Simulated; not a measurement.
## H on the 1x1 (0001) surface of MoP (cut with top plane Mo), one in a 1x1 cell, started at the site 'top Mo'

Level of theory: PBE (plane waves to 420 eV, PAW).

Slab: 8 atoms, 9.4 Å thick at the start under the adsorbate (thin: gaps and levels are the slab's own); k 10x10x1, smearing 0.1 eV, dipole-corrected; 3 atoms held, the rest relaxed; held to the start's symmetry, so lower structures may exist; no spin, no spin-orbit, no U, no dispersion correction. At the end it is bonded to Mo. In PBE this state lies 0.96 eV over the lowest of the starts that converged ('hollow Mo-Mo-Mo').

```
Item                                                                                                                      Value
--------------------------------------------------------------------------------------  ---------------------------------------
adsorption energy against ½ H2(g)                                                                                       0.16 eV
work function of the top face                                                                                           7.04 eV
change of the work function                                                                                             2.91 eV
change of the step from the bottom to the top vacuum level, against the clean slab                                      2.91 eV
energy released by relaxation                                                                                           0.21 eV
height of the binding atom over the mean of the host atoms within 0.3 Å of the top one                                  1.717 Å
nearest host atom of the binding atom                                                                              Mo at 1.72 Å
largest move of a host atom                                                                                              0.10 Å
cost                                                                                               very roughly 30 core-seconds
```

A negative adsorption energy means that the adsorbate is more stable on the surface than in its reference.
